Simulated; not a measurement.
# Worked sum: energy of the reaction between neutral defects in AlN (wurtzite, P6₃mc)

We look at the energy of the reaction between neutral defects in AlN (wurtzite, P6₃mc). Reaction: cell B + Al (fcc) → cell A. Negative: the products are lower in energy.

A: a supercell of 72 sites of AlN (wurtzite, P6₃mc) with one empty N site amid 4 Al; N off the lattice sites (4 Al at 1.84–2.08 Å and 1 Hf at 2.36 Å); Hf off the lattice sites (6 N at 2.21–2.55 Å and 5 Al at 2.42–2.61 Å); the closest two of these centres are 0.8 Å apart, the farthest 2.4 Å; spin state with PBE: run without spin.

B: a supercell of 72 sites of AlN (wurtzite, P6₃mc) with Hf on an Al site (4 N at 2.03–2.11 Å); partly filled levels (a metallic host or states in the gap) with PBE; an odd number of electrons; spin state with PBE: net moment 1.0 μB a cell.

The program with PAW potentials; structures come from PBE relaxations, nuclei static, no net charge. The program runs with its default PAW set. Other levels take these structures. The lattices are those relaxed with PBE, so at other levels the solids can be strained, which adds to the spread. Larger cells are relaxed from a start prepared with the learned potential CHGNet, on a coarser mesh till forces fall under 0.03 eV/Å, which some starts already meet. A dispersion term (D3(BJ), or D4 for r2SCAN) was computed beside these levels and is taken off wherever the name lacks it. The PAW files were made for PBE and serve at the other functionals too. Space groups of crystals are read within 0.01 Å. Spin-orbit coupling is left out. Spin states are those reached from the starting moments, not proven ground states.

Total energies of the cells in eV, at zero smearing width. They compare only within one column; the weights balance every element.

```tsv
cell	atoms	weight	r2SCAN	r2SCAN+D4
A: AlN:Hf_i + N_i + V_N	73	+1	-49146.63229	-49155.00631
B: AlN:Hf_Al	72	−1	-48615.32798	-48623.45881
Al (fcc)	1	−1	-540.40590	-540.52430
```

r2SCAN: (-49146.63229) − (-48615.32798) − (-540.40590) = 9.102 eV.

r2SCAN+D4: (-49155.00631) − (-48623.45881) − (-540.52430) = 8.977 eV.

What follows from the r2SCAN value: Per mole of the reaction as written, 9.102 eV × 96.485 = 878.2 kJ.
